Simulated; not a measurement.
# Na: pressure series

The parent structure is Na in the bcc (W type) structure (space group Im-3m, No. 229; a = 4.197 Å).

Cell and atoms are relaxed at each pressure.

All numbers come from PBE/PAW, without spin-orbit coupling, earlier PAW set.

Notes on the quantities. enthalpy: H = E + PV relative to the base's energy.

```json
[
 {"variant": "base", "shortest interatomic distance": "3.635 Å", "enthalpy": "–"},
 {"variant": "pressure −1 GPa", "shortest interatomic distance": "3.855 Å", "enthalpy": "-0.25 eV/atom"},
 {"variant": "pressure 0.9 GPa", "shortest interatomic distance": "[?]", "enthalpy": "+0.20 eV/atom"},
 {"variant": "pressure 2.1 GPa", "shortest interatomic distance": "3.412 Å", "enthalpy": "+0.44 eV/atom"},
 {"variant": "pressure 4.5 GPa", "shortest interatomic distance": "[?]", "enthalpy": "+0.86 eV/atom"},
 {"variant": "pressure 9 GPa", "shortest interatomic distance": "3.101 Å", "enthalpy": "+1.56 eV/atom"},
 {"variant": "pressure 15 GPa", "shortest interatomic distance": "2.962 Å", "enthalpy": "+2.36 eV/atom"},
 {"variant": "pressure 22.5 GPa", "shortest interatomic distance": "[?]", "enthalpy": "+3.24 eV/atom"},
 {"variant": "pressure 30 GPa", "shortest interatomic distance": "[?]", "enthalpy": "+4.03 eV/atom"}
]
```

Task: Some entries are withheld; estimate them.

Result: 
- pressure 0.9 GPa, shortest interatomic distance: 3.520 Å
- pressure 4.5 GPa, shortest interatomic distance: 3.267 Å
- pressure 22.5 GPa, shortest interatomic distance: 2.847 Å
- pressure 30 GPa, shortest interatomic distance: 2.763 Å

Load acts through the strain it causes; cell and atoms are relaxed under it. No phonon test of stability was made. No other phases were tried under pressure.
